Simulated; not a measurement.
# Worked sum: formation energy of RbSr(BC)6 (Pm-3) from the elements

Subject: the formation energy of RbSr(BC)6 (Pm-3) from the elements. Reaction: 6 B (R-3m) + Rb (bcc) + Sr (fcc) + 6 C (graphite) → RbSr(BC)6 (Pm-3). The sign is products less reactants. The value is per atom of the solid.

RbSr(BC)6 (Pm-3), 14 atoms in the cell; this is a structure built by hand that this text hasn't matched to a measured one. Conventional cell: a = 4.872 Å, b = 4.872 Å, c = 4.872 Å, α = 90.00°, β = 90.00°, γ = 90.00°.

Setting: static, neutral cells (PAW) whose structures rest at the PBE+D3(BJ) level. The program runs with its default PAW set. Other levels take these structures. The lattices are those relaxed with PBE+D3(BJ), so at other levels the solids can be strained. A dispersion term (D3(BJ), or D4 for r2SCAN) was computed beside these levels and is taken off wherever the name lacks it.

Total energies of the cells in eV, at zero smearing width. They compare only within one column; the weights balance every element.

```csv
cell,atoms,weight,r2SCAN
RbSr(BC)6 (Pm-3),14,+2,-9277.66050
B (R-3m),12,−1,-1878.62213
Rb (bcc),1,−2,-3277.99139
Sr (fcc),1,−2,-3555.10073
C (graphite),4,−3,-1006.66207
```

r2SCAN: 2 × (-9277.66050) − (-1878.62213) − 2 × (-3277.99139) − 2 × (-3555.10073) − 3 × (-1006.66207) = 9.472 eV; dividing by 28 atoms gives 0.34 eV/atom.

What follows from the r2SCAN value: A formula unit of RbSr(BC)6 has 14 atoms, so it forms with 0.3383 × 14 = 4.736 eV, or 457.0 kJ/mol at 96.485 kJ/mol per eV.
